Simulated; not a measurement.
Start from HfS3 (space group P2_1/m, No. 11; a cell from a computed database, its experimental status unchecked; layered, stacked along the Cartesian z axis).

```
CELL_PARAMETERS angstrom
      5.10338     0.00000     0.00000
      0.00000     3.59588     0.00000
     -1.16236     0.00000     8.91123
ATOMIC_POSITIONS crystal
  Hf 0.28505 0.75000 0.65474
  Hf 0.71495 0.25000 0.34526
  S  0.87677 0.75000 0.16989
  S  0.12323 0.25000 0.83011
  S  0.23767 0.25000 0.44668
  S  0.76233 0.75000 0.55332
  S  0.53021 0.25000 0.82767
  S  0.46979 0.75000 0.17233
```

Cartesian axes are those of the cell as printed.

Level of theory: r2SCAN+rVV10 (PAW, scalar-relativistic without spin-orbit coupling).

The change: every lattice vector is shortened by 2.90 %, atoms relaxed at fixed cell.

### Question
Predict the stress tensor and what it implies for the stiffness.

### Answer
Stress of the strained cell less that of the base (GPa, compression positive):
```
   5.84    0.00    0.10
   0.00    7.41    0.00
   0.10    0.00    4.01
```

Then B = −ΔP/(ΔV/V₀) with ΔV/V₀ = -0.0845 gives secant stiffness values (nonlinear terms included at this strain): B (at held cell shape, above the free-shape value) ≈ 68 GPa.

As a check, the harmonic strain energy −½ V₀ Δσ:ε is 32 meV/atom; the computed energy rise is 28 meV/atom.

Whether these cells are dynamically stable was not tested.
